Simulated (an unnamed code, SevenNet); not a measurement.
For 1T (CdI2-type) MgCl₂, the machine-learned potential SevenNet-0 (trained on PBE and PBE+U data) gives:

- lattice parameter a = 3.682 Å
- c axis length = 7.352 Å

Problem. What does PBE-D4 (unnamed code, PAW) give for the same quantities?

Solution. 
- lattice constant a: 3.632 Å (drops by 1.4 %)
- lattice parameter c: 5.921 Å (drops by 19 %)

Changes are worked out from the printed values.

Unless a cell is named, each level is at its own relaxed cell (SevenNet-0 28.78, PBE-D4 22.55 Å³/atom).

Caveats: the layers and their stacking are the same at both levels, but SevenNet-0, whose PBE training data have no dispersion correction, leaves a much wider gap between the layers; the cell moved over 20 % in volume from its start (SevenNet-0). The unnamed code's density-functional and Hartree–Fock values are scalar-relativistic unless marked +SOC, with PAW data made under PBE.
